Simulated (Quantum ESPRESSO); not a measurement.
Output of a Quantum ESPRESSO run (abridged):

```
     file Lu.pbe-spdn-rrkjus_psl.1.0.0.UPF: wavefunction(s)  5P renormalized
     file Te.pbe-n-rrkjus_psl.1.0.0.UPF: wavefunction(s)  5S renormalized

     Message from routine setup:
     using ibrav=0 with symmetry is DISCOURAGED, use correct ibrav instead
     G-vector sticks info
     --------------------
     sticks:   dense  smooth     PW     G-vecs:    dense   smooth      PW
     Sum        5971    2981    933               217785    77007   13289

     bravais-lattice index     =            0
     lattice parameter (alat)  =      26.0500  a.u.
     unit-cell volume          =    1612.0541 (a.u.)^3
     number of atoms/cell      =            8
     number of atomic types    =            2
     number of electrons       =        58.00
     number of Kohn-Sham states=           35
     kinetic-energy cutoff     =      50.0000  Ry
     charge density cutoff     =     400.0000  Ry
     scf convergence threshold =      1.0E-11
     mixing beta               =       0.7000
     number of iterations used =            8  plain     mixing
     Exchange-correlation= PBESOL
                           (   1   4  10   8   0   0   0)

     crystal axes: (cart. coord. in units of alat)
               a(1) = (   0.139343  -0.990244   0.000000 )
               a(2) = (   0.139343   0.990244   0.000000 )
               a(3) = (   0.000000   0.000000   0.330446 )

     reciprocal axes: (cart. coord. in units 2 pi/alat)
               b(1) = (  3.588274 -0.504926  0.000000 )
               b(2) = (  3.588274  0.504926 -0.000000 )
               b(3) = ( -0.000000  0.000000  3.026217 )

     ./Lu.pbe-spdn-rrkjus_psl.1.0.0.UPF
     Pseudo is Ultrasoft + core correction, Zval = 11.0
     Using radial grid of 1271 points,  6 beta functions with:
     Q(r) pseudized with 0 coefficients

     ./Te.pbe-n-rrkjus_psl.1.0.0.UPF
     Pseudo is Ultrasoft + core correction, Zval =  6.0
     Using radial grid of 1245 points,  6 beta functions with:
     Q(r) pseudized with 0 coefficients

     atomic species   valence    mass     pseudopotential
     Lu               11.00   174.96680     Lu( 1.00)
     Te                6.00   127.60000     Te( 1.00)

      8 Sym. Ops., with inversion, found ( 4 have fractional translation)

   Cartesian axes

     site n.     atom                  positions (alat units)
         1        Lu     tau(   1) = (   0.1393428  -0.8924477   0.0826114  )
         2        Lu     tau(   2) = (   0.1393428   0.8924477   0.2478342  )
         3        Te     tau(   3) = (   0.1393428  -0.6693655   0.0826114  )
         4        Te     tau(   4) = (   0.1393428   0.6693655   0.2478342  )
         5        Te     tau(   5) = (   0.1393428  -0.3664696   0.0826114  )
         6        Te     tau(   6) = (   0.1393428   0.3664696   0.2478342  )
         7        Te     tau(   7) = (   0.1393428  -0.1002127   0.0826114  )
         8        Te     tau(   8) = (   0.1393428   0.1002127   0.2478342  )

     number of k points=    36  Marzari-Vanderbilt smearing, width (Ry)=  0.0073
                       cart. coord. in units 2pi/alat
        k(    1) = (   0.5980456   0.0000000   0.3026217), wk =   0.0444444
        k(    2) = (   0.5980456   0.0000000   0.9078652), wk =   0.0444444
        k(    3) = (   0.5980456   0.0000000  -1.5131086), wk =   0.0222222
   [... 33 lines left out ...]

     Dense  grid:   217785 G-vectors     FFT dimensions: ( 180, 180,  60)

     Smooth grid:    77007 G-vectors     FFT dimensions: ( 120, 120,  40)

     Initial potential from superposition of free atoms

     starting charge      57.9672, renormalised to      58.0000

     Self-consistent Calculation

     iteration #  1     ecut=    50.00 Ry     beta= 0.70
     Davidson diagonalization with overlap
     ethr =  1.00E-02,  avg # of iterations =  2.2

     total energy              =    -418.80398093 Ry
     estimated scf accuracy    <       1.07039682 Ry

     iteration #  2     ecut=    50.00 Ry     beta= 0.70
     Davidson diagonalization with overlap
     ethr =  1.85E-03,  avg # of iterations =  9.6

     total energy              =    -413.08932708 Ry
     estimated scf accuracy    <     109.42180091 Ry

     iteration #  3     ecut=    50.00 Ry     beta= 0.70
     Davidson diagonalization with overlap
     ethr =  1.85E-03,  avg # of iterations =  7.4

     total energy              =    -419.66842485 Ry
     estimated scf accuracy    <       0.34587049 Ry

   [... 11 blocks of this kind left out ...]

     iteration # 15     ecut=    50.00 Ry     beta= 0.70
     Davidson diagonalization with overlap
     ethr =  1.30E-13,  avg # of iterations =  5.1

     total energy              =    -419.70625244 Ry
     estimated scf accuracy    <          7.8E-11 Ry

     iteration # 16     ecut=    50.00 Ry     beta= 0.70
     Davidson diagonalization with overlap
     ethr =  1.30E-13,  avg # of iterations =  1.2

     End of self-consistent calculation

          k = 0.5980 0.0000 0.3026 (  9625 PWs)   bands (ev):

   -48.8053 -48.7980 -19.6407 -19.5820 -19.5745 -19.5491 -19.5396 -19.4398
    -5.1387  -4.9201  -4.6344  -3.6636  -1.1476  -1.1189   3.0578   3.4443
     3.5718   3.7349   4.0530   4.2665   4.5923   5.2057   5.3756   5.6875
     6.0285   6.6243   7.0710   7.1058   8.0296   8.1785   8.8184   8.8243
     9.0658   9.4262   9.8290

          k = 0.5980 0.0000 0.9079 (  9612 PWs)   bands (ev):

   -48.8038 -48.7993 -19.6534 -19.6236 -19.5672 -19.5509 -19.5032 -19.4484
    -4.6505  -4.4196  -4.2259  -3.6142  -2.2185  -2.1433   2.3311   2.8211
     3.4312   3.7076   4.1704   4.5899   4.6246   5.2168   5.3732   5.4179
     6.2447   6.5885   7.3009   7.4044   8.0389   8.0529   8.6525   8.9391
     9.4695   9.9742  10.4908

   [... 34 blocks of this kind left out ...]

     the Fermi energy is     8.0304 ev

!    total energy              =    -419.70625244 Ry
     estimated scf accuracy    <          8.3E-13 Ry
     smearing contrib. (-TS)   =      -0.00116916 Ry
     internal energy E=F+TS    =    -419.70508328 Ry

     The total energy is F=E-TS. E is the sum of the following terms:
     one-electron contribution =    -124.13341959 Ry
     hartree contribution      =      84.38124863 Ry
     xc contribution           =    -210.00727736 Ry
     ewald contribution        =    -169.94563496 Ry

     convergence has been achieved in  16 iterations

     Forces acting on atoms (cartesian axes, Ry/au):

     atom    1 type  1   force =     0.00000000   -0.00265253    0.00000000
     atom    2 type  1   force =     0.00000000    0.00265253    0.00000000
     atom    3 type  2   force =     0.00000000   -0.00374004   -0.00000000
     atom    4 type  2   force =     0.00000000    0.00374004    0.00000000
     atom    5 type  2   force =     0.00000000   -0.00331357    0.00000000
     atom    6 type  2   force =    -0.00000000    0.00331357    0.00000000
     atom    7 type  2   force =     0.00000000   -0.00492514    0.00000000
     atom    8 type  2   force =     0.00000000    0.00492514   -0.00000000

     Total force =     0.010608     Total SCF correction =     0.000003

          total   stress  (Ry/bohr**3)                   (kbar)     P=        6.44
   0.00005992   0.00000000   0.00000000            8.81        0.00        0.00
   0.00000000  -0.00000638   0.00000000            0.00       -0.94        0.00
   0.00000000   0.00000000   0.00007787            0.00        0.00       11.45

   JOB DONE.
```

Question: What input produced this log?

Answer: Other spellings and defaults could give the same log, and not every line can be read from it. The input that was run (DFT, PBEsol, plane waves, PSlibrary ultrasoft (PBE) pseudopotentials):

```fortran
&control
  calculation = 'scf'
  prefix = 'lute3'
  outdir = './out'
  pseudo_dir = './'
  tprnfor = .true.
  tstress = .true.
/
&system
  ibrav = 0
  nat = 8
  ntyp = 2
  ecutwfc = 50
  ecutrho = 400
  occupations = 'smearing'
  smearing = 'cold'
  degauss = 0.0073499
  input_dft = 'pbesol'
/
&electrons
  conv_thr = 1.0e-11
/
ATOMIC_SPECIES
Lu   174.9668  Lu.pbe-spdn-rrkjus_psl.1.0.0.UPF
Te   127.6000  Te.pbe-n-rrkjus_psl.1.0.0.UPF
ATOMIC_POSITIONS crystal
Lu    0.95062000    0.04938000    0.25000000
Lu    0.04938000    0.95062000    0.75000000
Te    0.83798000    0.16202000    0.25000000
Te    0.16202000    0.83798000    0.75000000
Te    0.68504000    0.31496000    0.25000000
Te    0.31496000    0.68504000    0.75000000
Te    0.55060000    0.44940000    0.25000000
Te    0.44940000    0.55060000    0.75000000
K_POINTS automatic
6 6 5  1 1 1
CELL_PARAMETERS angstrom
   1.92084900   -13.65058000     0.00000000
   1.92084900    13.65058000     0.00000000
   0.00000000     0.00000000     4.55521300
```

The starting cell comes from a database of computed structures (which also holds hypothetical and non-ambient phases and stackings), without a prior relaxation at this level. Its lattice was rescaled by a random factor within 2.5 % of one. The run gives no clean gap (levels at the Fermi energy touch, overlap or are partly filled at this smearing), which alone does not show that the compound is a metal.
